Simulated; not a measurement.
Consider a (111) superlattice of 4 double layers of GaSb and 5 of InSb (both in the zinc blende type), in-plane lattice that of GaSb; the cell holds Ga4Sb9In5.

Computed with PBE (plane waves to 420 eV, PAW). Scalar-relativistic, without spin–orbit coupling; with elements this heavy it can move edges by tenths of an eV. Its k-point mesh 9×9×1, Fermi–Dirac width 0.01 eV.

**Question.** Predict its period and gap.

**Answer.** 
- period = 34.25 Å
- in-plane lattice vector = 4.395 Å
- strain of bulk InSb held on this lattice, in plane and along the normal = -6.33 %, then +3.95 %
- PBE gap of the superlattice over the mesh and listed points off it = under 0.05 eV
- slope of the mean potential energy in GaSb, along the normal in the direction from a cation to the anion bonded straight above it = -0.3 MV/cm × e
- slope of the mean potential energy in InSb, in the same direction = +0.3 MV/cm × e
